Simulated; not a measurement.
## Antifluorite Rb₂S

Calculation: r²SCAN0 (PAW).

Settings: plane-wave cutoff 520 eV, 6×6×6 k mesh, Fermi–Dirac smearing 0.01 eV, scalar-relativistic PAW data made under PBE.

Cell (measured lattice):

```cif
data_Rb8S4
_chemical_formula_sum 'Rb8 S4'
_space_group_name_H-M_alt 'Fm-3m'
_space_group_IT_number 225
_space_group_name_Hall '-F 4 2 3'
_cell_length_a 7.64980
_cell_length_b 7.64980
_cell_length_c 7.64980
_cell_angle_alpha 90.000
_cell_angle_beta 90.000
_cell_angle_gamma 90.000
loop_
_atom_site_label
_atom_site_type_symbol
_atom_site_symmetry_multiplicity
_atom_site_Wyckoff_symbol
_atom_site_fract_x
_atom_site_fract_y
_atom_site_fract_z
_atom_site_occupancy
Rb1 Rb 8 c 0.25000 0.25000 0.25000 1
S1 S 4 a 0.00000 0.00000 0.00000 1
```
(The calculation used a cell of 3 atoms; values per cell refer to that cell.)

For antifluorite Rb₂S, the band gap is 3.86 eV (on the SCF k mesh) and the smallest direct gap on the k points sampled is 4.31 eV.

Note: cell and atoms aren't relaxed at this level (pressure 0.7 GPa).

Spin–orbit coupling is not included.

Static lattice: no zero-point or thermal effects.

It cost roughly 3 core-minutes of CPU time.
